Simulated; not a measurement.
A 120-atom cell of Hf on the Al site in corundum, charge 0, off equilibrium (a step of a relaxation). All values below come from PBE, PAW (plane waves to 420 eV). 2×2×2 Γ-centred k-points, spin-polarised from a moment of 1 μB. The relaxation began from the geometry relaxed at the charge before, with small random moves.

```
120
Lattice="9.618 0.000 0.000 -4.809 8.329 0.000 0.000 0.000 13.125" Properties=species:S:1:pos:R:3 pbc="T T T"
Hf     0.025    -0.024     1.835
Al    -0.006     0.000     4.670
Al     0.001     0.001     8.509
Al     0.001     0.001    11.188
Al    -0.007     2.824     0.228
Al    -0.012     2.789     4.137
Al    -0.004     2.776     6.810
Al     0.018     2.773    10.687
Al     2.450     1.436     2.438
Al     2.406     1.389     6.321
Al     2.406     1.391     8.999
Al     2.424     1.427    12.858
O     -0.793     1.300     3.348
O     -1.659     2.889     9.839
O     -0.735     1.502    12.036
O     -1.480     2.795     5.491
O      1.542     0.067     3.385
O      0.736     1.272     9.836
O      0.726     1.511     5.498
O     -0.731     4.055    12.022
O      1.669     0.115     7.661
O      1.062     1.590     1.049
O      1.481     2.797    11.983
O      0.731     4.054     5.473
O      3.131     0.123     1.097
O      1.668     2.667     7.656
O      3.334    -0.005     9.836
O      1.669     2.903     3.299
O      3.876     1.390     7.661
O      3.193     2.709     1.101
Al    -2.396     4.170     1.934
Al    -2.408     4.175     4.619
Al    -2.402     4.165     8.499
Al    -2.397     4.150    11.167
Al    -2.354     6.932     0.208
Al    -2.389     6.948     4.145
Al    -2.401     6.945     6.815
Al    -2.411     6.931    10.677
Al    -0.004     5.558     2.434
Al    -0.002     5.553     6.317
Al     0.001     5.551     8.990
Al    -0.001     5.551    12.879
O     -3.138     5.446     3.292
O     -4.074     7.055     9.836
O     -3.122     5.649    11.977
O     -3.871     6.945     5.497
O     -0.936     4.175     3.286
O     -1.663     5.437     9.825
O     -1.669     5.671     5.475
O     -3.135     8.220    12.035
O     -0.736     4.280     7.654
O     -1.461     5.541     1.081
O     -0.927     6.935    12.014
O     -1.647     8.213     5.500
O      0.743     4.309     1.084
O     -0.735     6.826     7.657
O      0.932     4.170     9.827
O     -0.734     7.058     3.287
O      1.470     5.554     7.655
O      0.709     6.828     1.081
Al     4.799     0.000     1.932
Al     4.811     0.007     4.618
Al     4.808     0.001     8.500
Al     4.797     0.004    11.169
Al     4.815     2.780     0.248
Al     4.807     2.778     4.149
Al     4.807     2.776     6.819
Al     4.809     2.779    10.689
Al     7.158     1.409     2.445
Al     7.213     1.397     6.321
Al     7.213     1.390     8.999
Al     7.180     1.385    12.857
O      4.088     1.285     3.298
O      3.147     2.895     9.827
O      4.076     1.507    12.013
O      3.336     2.777     5.481
O      6.273     0.001     3.298
O      5.539     1.278     9.828
O      5.546     1.505     5.482
O      4.080     4.051    12.010
O      6.474     0.113     7.658
O      5.697     1.409     1.099
O      6.283     2.774    12.013
O      5.543     4.058     5.481
O      7.740     0.115     1.036
O      6.477     2.663     7.660
O      8.145     0.002     9.837
O      6.466     2.903     3.299
O      8.682     1.389     7.661
O      7.947     2.660     1.099
Al     2.402     4.179     1.933
Al     2.399     4.163     4.625
Al     2.404     4.165     8.503
Al     2.412     4.171    11.175
Al     2.360     6.910     0.220
Al     2.388     6.931     4.144
Al     2.404     6.940     6.816
Al     2.404     6.949    10.681
Al     4.817     5.495     2.445
Al     4.801     5.549     6.328
Al     4.810     5.552     9.004
Al     4.830     5.523    12.841
O      1.659     5.440     3.288
O      0.734     7.052     9.828
O      1.663     5.667    12.022
O      0.929     6.942     5.476
O      3.873     4.155     3.303
O      3.137     5.445     9.838
O      3.123     5.649     5.504
O      1.647     8.215    11.983
O      4.075     4.279     7.661
O      3.348     5.571     1.107
O      3.873     6.941    12.031
O      3.136     8.210     5.498
O      5.553     4.230     1.103
O      4.072     6.827     7.662
O      5.746     4.156     9.826
O      4.066     6.967     3.383
O      6.283     5.554     7.657
O      5.636     6.637     1.006
```

**Question.** Which atoms (counted from 1) feel the largest forces, and how much energy is released by the end of this relaxation?

**Answer.** 
```
atom     Fx     Fy    Fz  size (eV/Å)
----  -----  -----  ----  -----------
O120  -0.11   0.46  0.21         0.52
Al99  -0.08  -0.26  0.40         0.48
```
Relaxation lowers the energy by 0.15 eV.
